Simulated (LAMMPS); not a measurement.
LAMMPS 22 Jul 2025, classical MD, Tersoff (SiO.tersoff): SiO2, 41472 atoms.

* **task**: MD, nve
* **potential**: Tersoff, SiO.tersoff
* **copies of the repeat unit**: 12×12×12
* **shape (slab and sphere leave vacuum in the box)**: bulk
* **temperature**: 1500 K
* **steps**: 600
* **timestep**: 1 fs
* **thermo**: 100
* **newton**: on (default)
* **atom_modify sort (bins of 2 Å where set)**: 1000 (default)
* **comm_style**: brick (default)
* **box**: 87.6 × 87.6 × 87.6 Å
* **start**: generated ideal β-cristobalite lattice, warmed in an untimed run
* **compared values**: energy and forces of the first step, drift over the run

It runs on a single node (Arm Neoverse V2, 96 cores on 1 socket, no SMT, 1 L3 cache group).

Wall times, medians of two to five repeats, each run alone on the node (launch to exit). Processes are pinned to neighbouring cores unless said otherwise. Build: PyPI wheel: MPICH, OPENMP and OPT packages. Other compilers and libraries give other times. Scratch files lie in a memory file system. A preparatory run goes ahead and isn't timed.

First run (32 ranks, skin = 2 Å, neigh_modify = every 1 delay 0 check yes, dump = none (default)):

```
Loop time of 0.778356 on 32 procs for 600 steps with 41472 atoms

Performance: 66.602 ns/day, 0.360 hours/ns, 770.855 timesteps/s, 31.969 Matom-step/s
97.5% CPU use with 32 MPI tasks x 1 OpenMP threads

MPI task timing breakdown:
Section |  min time  |  avg time  |  max time  |%varavg| %total
---------------------------------------------------------------
Pair    | 0.68326    | 0.6879     | 0.69204    |   0.3 | 88.38
Neigh   | 0.034451   | 0.034754   | 0.035154   |   0.1 |  4.47
Comm    | 0.041484   | 0.045378   | 0.049764   |   1.0 |  5.83
Output  | 0.00013838 | 0.00015395 | 0.00025793 |   0.0 |  0.02
Modify  | 0.0050128  | 0.0050522  | 0.0051062  |   0.0 |  0.65
Other   |            | 0.005115   |            |       |  0.66

Nlocal:           1296 ave        1315 max        1287 min
Histogram: 7 5 6 5 1 1 5 1 0 1
Nghost:        1975.62 ave        1993 max        1944 min
Histogram: 1 0 0 1 2 9 6 6 6 1
Neighs:              0 ave           0 max           0 min
Histogram: 32 0 0 0 0 0 0 0 0 0
FullNghs:      31788.6 ave       32649 max       31250 min
Histogram: 5 2 6 6 6 1 1 2 1 2

Total # of neighbors = 1017234
Ave neighs/atom = 24.528212
Neighbor list builds = 22
Dangerous builds = 0
```

Second run:

```
Loop time of 1.06677 on 32 procs for 600 steps with 41472 atoms

Performance: 48.595 ns/day, 0.494 hours/ns, 562.443 timesteps/s, 23.326 Matom-step/s
98.2% CPU use with 32 MPI tasks x 1 OpenMP threads

MPI task timing breakdown:
Section |  min time  |  avg time  |  max time  |%varavg| %total
---------------------------------------------------------------
Pair    | 0.9718     | 0.98562    | 1.0027     |   0.8 | 92.39
Neigh   | 0.008632   | 0.008761   | 0.0089021  |   0.1 |  0.82
Comm    | 0.045449   | 0.06165    | 0.075428   |   3.3 |  5.78
Output  | 0.0001515  | 0.0001656  | 0.00027314 |   0.0 |  0.02
Modify  | 0.0048916  | 0.0049745  | 0.0051654  |   0.1 |  0.47
Other   |            | 0.005604   |            |       |  0.53

Nlocal:           1296 ave        1316 max        1281 min
Histogram: 5 1 4 5 6 3 1 4 2 1
Nghost:        3144.81 ave        3167 max        3130 min
Histogram: 4 2 4 8 5 2 3 3 0 1
Neighs:              0 ave           0 max           0 min
Histogram: 32 0 0 0 0 0 0 0 0 0
FullNghs:       109009 ave      111170 max      107172 min
Histogram: 2 3 2 7 3 7 2 3 2 1

Total # of neighbors = 3488274
Ave neighs/atom = 84.111545
Neighbor list builds = 3
Dangerous builds = 0
```

### Question
Which of these changes turns the first timing block into the second?
(A) neigh_modify = every 20 delay 0 check no
(B) dump = ["atom", 100, "dump.txt"]
(C) skin = 1.5 Å
(D) skin = 4 Å

### Answer
D, skin = 4 Å. List entries an atom go from 25 to 84, Neigh from 0.035 to 0.0088 s and Pair from 0.69 to 0.99 s. The other changes gave 0.95 s (neigh_modify = every 20 delay 0 check no), 0.95 s (dump = ["atom", 100, "dump.txt"]), 0.91 s (skin = 1.5 Å), against 1.2 s here and 0.94 s at first.
